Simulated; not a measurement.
Pressure series in KZnF3

The parent structure is KZnF3 in the cubic perovskite structure (space group Pm-3m, No. 221; a = 4.127 Å).

Cell and atoms are relaxed at each pressure.

All numbers come from PBE (PAW; 420 eV plane waves; scalar-relativistic without spin-orbit coupling).

```tsv
case	band gap	volume per atom	width of the top valence band	gap character
base	3.71 eV	14.06 Å³	1.51 eV	indirect, R → Γ
pressure −2 GPa	3.63 eV	14.50 Å³	1.35 eV	indirect, R → Γ
pressure −1 GPa	[?]	[?]	1.43 eV	indirect, R → Γ
pressure 0.3 GPa	3.72 eV	14.01 Å³	1.53 eV	indirect, R → Γ
pressure 0.7 GPa	[?]	13.93 Å³	1.56 eV	indirect, R → Γ
pressure 1.5 GPa	3.77 eV	13.78 Å³	1.62 eV	indirect, R → Γ
pressure 3 GPa	3.81 eV	13.53 Å³	1.72 eV	indirect, R → Γ
pressure 5 GPa	3.88 eV	13.22 Å³	1.85 eV	indirect, R → Γ
pressure 7.5 GPa	3.94 eV	12.89 Å³	2.01 eV	indirect, M → Γ
pressure 10 GPa	4.01 eV	[?]	2.15 eV	indirect, R → Γ
```

Q: Some entries are withheld; estimate them.

A: 
- pressure −1 GPa, band gap: 3.67 eV
- pressure −1 GPa, volume per atom: 14.27 Å³
- pressure 0.7 GPa, band gap: 3.74 eV
- pressure 10 GPa, volume per atom: 12.59 Å³

The top valence band is almost flat between R and M, so the M at 7.5 GPa reflects a near-tie, not a real move of the band edge. Load acts through the strain it causes; cell and atoms are relaxed under it. Stability against distortions was not tested. Competing high-pressure phases were not computed. Many cubic perovskites are stable only at high temperature; tilts and polar distortions were not tested.
